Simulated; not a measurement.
## Effect of tensor shear ε_xy = +1.43 % on BP

The parent structure is BP in the zinc blende structure (space group F-43m, No. 216; a = 4.4905 Å). Axes: x, y, z lie along the cube axes.

The change: tensor shear ε_xy = +1.43 % (engineering shear γ = 0.0286); the atoms relax in the strained cell.

Computed with LDA, no SOC. Γ-centred 13×13×13 mesh, Fermi–Dirac width 0.05 eV.

- Volume per atom = 11.32 Å³ (base 11.32 Å³)
- Space group = Imm2 (No. 44) (base F-43m (No. 216))
- Energy relative to the base (free energy F) = +5.6 meV/atom
- Pressure (mean of the normal stresses, compression positive) = 0.09 GPa (base -0.01 GPa)
- Band gap = 0.90 eV (base 1.14 eV)
- Gap character = indirect, Γ → a point on the Γ–X line, close to X
- Valence-band top at Γ (three highest levels, from the VBM) = 0.00, -0.15, -0.27 eV (base 0.00, 0.00, 0.00 eV)
- Stress (xx, yy, zz, yz, xz, xy; compression positive) = (0.15, 0.15, -0.03, 0.00, 0.00, -5.56) GPa

Final structure:

```
BP
1.0
    0.03211     2.24526     2.24526
    2.24526     0.03211     2.24526
    2.27737     2.27737     0.00000
B P
1 1
Cartesian
  0.00000   0.00000   0.00590
  1.13868   1.13868   1.11673
```

Whether these cells are dynamically stable was not tested. Labels are those of the standard path for the cell's own space group.
